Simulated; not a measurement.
The starting structures come from a database of crystals and need not be the phases stable at ambient conditions.

 Where the default PAW files enter, the runs use the earlier of the program's two default sets.

```yaml
crystal:
  lattice:
    - [4.81270, 0.00000, 0.00000]
    - [0.00000, 4.87188, 0.00000]
    - [0.86289, 0.00000, 4.96659]
  atoms:
    - { symbol: Ti, position: [0.72256, 0.55281, 0.71315] }
    - { symbol: Ti, position: [0.27744, 0.44719, 0.28685] }
    - { symbol: Ti, position: [0.27744, 0.05281, 0.78685] }
    - { symbol: Ti, position: [0.72256, 0.94719, 0.21315] }
    - { symbol: O, position: [0.55464, 0.25763, 0.96677] }
    - { symbol: O, position: [0.44536, 0.74237, 0.03323] }
    - { symbol: O, position: [0.44536, 0.75763, 0.53323] }
    - { symbol: O, position: [0.55464, 0.24237, 0.46677] }
    - { symbol: O, position: [0.93616, 0.67697, 0.35156] }
    - { symbol: O, position: [0.06384, 0.32303, 0.64844] }
    - { symbol: O, position: [0.06384, 0.17697, 0.14844] }
    - { symbol: O, position: [0.93616, 0.82303, 0.85156] }
```

Space group of this cell: P2_1/c. The cell is taken as given; by r2SCAN its mean pressure is -1.4 GPa.

Method: r2SCAN (plane waves, PAW).

The current runs along the normal of the first two printed vectors; no spin-orbit coupling. Scaled by the factor s: all lengths (ions clamped). The meshes follow the cell: 8×6×6 and 6×6 across at s = 0.98, 6×6×6 and 6×6 across at s = 1.00, 6×6×6 and 6×6 across at s = 1.02.

```json
[
 {"s": "0.98", "mean pressure (GPa)": "16.6", "band gap (eV)": "2.81"},
 {"s": "1.00", "mean pressure (GPa)": "-1.4", "band gap (eV)": "2.67"},
 {"s": "1.02", "mean pressure (GPa)": "-15.2", "band gap (eV)": "?"}
]
```

Task: Take the slope of the band gap against ln s from the two given rows, extrapolate to s = 1.02, and say what the run there gives.

Result: Slope = (2.81 − 2.67) / ln 0.98 = -6.93 eV. The line gives 2.67 + (-6.93) × ln 1.02 = 2.53 eV. The run gives 2.47 eV, a little under the line. The gaps are read on the k-meshes, and the mesh at s = 0.98 differs from the other two, so part of this small miss may come from the meshes and from rounding.
